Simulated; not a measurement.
A structure of Bi2(S,Se)3 alloy cell Bi8S3Se9 (stibnite start) off equilibrium:

```
CELL_PARAMETERS angstrom
      0.00000     4.10350     0.00000
      0.00000     0.00000    11.49824
     12.07557     0.00000     0.00000
ATOMIC_POSITIONS crystal
  Bi 0.75000 0.03809 0.14032
  Bi 0.25000 0.96191 0.85968
  Bi 0.25000 0.53809 0.35968
  Bi 0.75000 0.46191 0.64032
  Bi 0.25000 0.32959 0.03381
  Bi 0.75000 0.67041 0.96619
  Bi 0.75000 0.82959 0.46619
  Bi 0.25000 0.17041 0.53381
  Se 0.75000 0.12753 0.94835
  Se 0.25000 0.87247 0.05165
  Se 0.25000 0.62753 0.55165
  Se 0.75000 0.37247 0.44835
  Se 0.25000 0.19210 0.20533
  S  0.75000 0.80790 0.79467
  S  0.75000 0.69210 0.29467
  Se 0.25000 0.30790 0.70533
  Se 0.75000 0.05410 0.62735
  S  0.25000 0.94590 0.37265
  Se 0.25000 0.55410 0.87265
  Se 0.75000 0.44590 0.12735
```

Level of theory: PBE+D3(BJ) (plane waves to 420 eV, PAW). Spin–orbit coupling is left out. Its k-point mesh 6×2×2, Fermi–Dirac width 0.01 eV.

### Question
What forces act on the atoms (eV/Å, in the order given), and what is the pressure?

### Answer
| atom | Fx | Fy | Fz |
|---|---|---|---|
| Bi1 | 1.790 | 0.000 | -1.027 |
| Bi2 | -1.857 | 0.000 | 0.201 |
| Bi3 | -1.928 | 0.000 | -0.205 |
| Bi4 | 1.696 | 0.000 | 0.989 |
| Bi5 | -1.648 | 0.000 | 0.102 |
| Bi6 | 0.821 | 0.000 | 0.507 |
| Bi7 | 0.034 | 0.000 | 0.317 |
| Bi8 | -1.767 | 0.000 | -0.281 |
| Se9 | -1.569 | 0.000 | 0.978 |
| Se10 | 1.382 | 0.000 | -1.030 |
| Se11 | 1.408 | 0.000 | 1.098 |
| Se12 | -1.561 | 0.000 | -0.945 |
| Se13 | 1.472 | 0.000 | -0.247 |
| S14 | -0.262 | 0.000 | 0.357 |
| S15 | -0.211 | 0.000 | -0.318 |
| Se16 | 1.437 | 0.000 | 0.208 |
| Se17 | 0.607 | 0.000 | -0.689 |
| S18 | 0.164 | 0.000 | -0.119 |
| Se19 | -0.651 | 0.000 | -0.587 |
| Se20 | 0.644 | 0.000 | 0.691 |

Pressure: 3.23 GPa.
